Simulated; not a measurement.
Start of a relaxation of Ti(N,O) alloy cell Ti4NO3 (rock salt start), prepared with a machine-learned potential:

```
CELL_PARAMETERS angstrom
      0.00011     4.27500     4.27321
      4.27500     0.00011     4.27321
      4.27511     4.27511     0.00000
ATOMIC_POSITIONS crystal
  Ti 0.00000 0.00000 0.01524
  Ti 0.00000 0.00000 0.48476
  Ti 0.99130 0.49130 0.00870
  Ti 0.00870 0.50870 0.49130
  Ti 0.49130 0.99130 0.00870
  Ti 0.50870 0.00870 0.49130
  Ti 0.50000 0.50000 0.01524
  Ti 0.50000 0.50000 0.48476
  O  0.25000 0.25000 0.25000
  O  0.25000 0.25000 0.75000
  N  0.25000 0.75000 0.25000
  O  0.25000 0.75000 0.75000
  N  0.75000 0.25000 0.25000
  O  0.75000 0.25000 0.75000
  O  0.75000 0.75000 0.25000
  O  0.75000 0.75000 0.75000
```

All values below come from PBE (plane waves to 420 eV, PAW). Scalar-relativistic, without spin–orbit coupling; the runs are not spin-polarised. Its k-point mesh 5×5×5, Fermi–Dirac width 0.05 eV.

Held fixed: nothing of the cell; free forces relaxed under 0.03 eV/Å.

### Question
What does it relax into, and how much energy is released?

### Answer
The energy falls by 0.038 eV, and the end has space group Cmmm, which the start had and the run cannot lower.

```
CELL_PARAMETERS angstrom
      0.00784     4.28764     4.28160
      4.28764     0.00784     4.28160
      4.29547     4.29547     0.00000
ATOMIC_POSITIONS crystal
  Ti 0.00000 0.00000 0.02026
  Ti 0.00000 0.00000 0.47974
  Ti 0.98887 0.48887 0.01113
  Ti 0.01113 0.51113 0.48887
  Ti 0.48887 0.98887 0.01113
  Ti 0.51113 0.01113 0.48887
  Ti 0.50000 0.50000 0.02026
  Ti 0.50000 0.50000 0.47974
  O  0.25000 0.25000 0.25000
  O  0.25000 0.25000 0.75000
  N  0.25000 0.75000 0.25000
  O  0.25000 0.75000 0.75000
  N  0.75000 0.25000 0.25000
  O  0.75000 0.25000 0.75000
  O  0.75000 0.75000 0.25000
  O  0.75000 0.75000 0.75000
```
